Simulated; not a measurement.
## Rock-salt LuN

Method: r²SCAN+SOC (PAW).

Numerical settings: plane-wave cutoff 560 eV, 20×20×20 k mesh, Fermi–Dirac smearing 0.05 eV, PAW data made under PBE.

Cell (measured lattice):

```cif
data_LuN
_chemical_formula_sum 'Lu1 N1'
_space_group_name_H-M_alt 'P 1'
_space_group_IT_number 1
_cell_length_a 3.36583
_cell_length_b 3.36583
_cell_length_c 3.36583
_cell_angle_alpha 60.000
_cell_angle_beta 60.000
_cell_angle_gamma 60.000
loop_
_space_group_symop_operation_xyz
  'x, y, z'
loop_
_atom_site_label
_atom_site_type_symbol
_atom_site_fract_x
_atom_site_fract_y
_atom_site_fract_z
_atom_site_occupancy
Lu1 Lu 0.00000 0.00000 0.00000 1
N1 N 0.50000 0.50000 0.50000 1
```

```yaml
band_gap: 0.22 eV (on the SCF k mesh)
direct gap at Γ: 3.44 eV
```

Note: cell and atoms aren't relaxed at this level (pressure -3.2 GPa).

Static lattice: no zero-point or thermal effects.

The result took around 3 core-minutes (rough).
